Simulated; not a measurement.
We consider HfS₃ (P2₁/m, No. 11, 8 atoms in the cell), described by PBEsol (PAW).

Run with plane-wave cutoff 520 eV, 8×10×4 k mesh (along the axes of the cell as run), Fermi–Dirac smearing 0.01 eV, scalar-relativistic PAW data made under PBE.

Cell (relaxed with PBEsol):

```xyz
8
Lattice="5.0385 0.0000 0.0152 0.0000 3.5674 0.0000 -1.1565 0.0000 9.0082" Properties=species:S:1:pos:R:3 pbc="T T T"
Hf     0.6770     2.6756     5.8830
Hf     3.2050     0.8919     3.1404
S      4.2554     2.6756     1.6044
S     -0.3734     0.8919     7.4190
S      0.6828     0.8919     4.0275
S      3.1992     2.6756     4.9960
S      1.7181     0.8919     7.4282
S      2.1638     2.6756     1.5953
```

**Question.** Estimate the band gap, smallest direct gap on the k points sampled and Γ–Γ gap that the calculation returns.

**Answer.** 
band gap: 0.88 eV
smallest direct gap on the k points sampled: 1.04 eV
Γ–Γ gap: 1.08 eV

Note: the cell has widely spaced layers and the level no dispersion term, so their spacing and the moduli can rest on weak binding.

Spin–orbit coupling is not included.

The computed numbers hold no vibrational or temperature effects.

The program is an electronic-structure code.
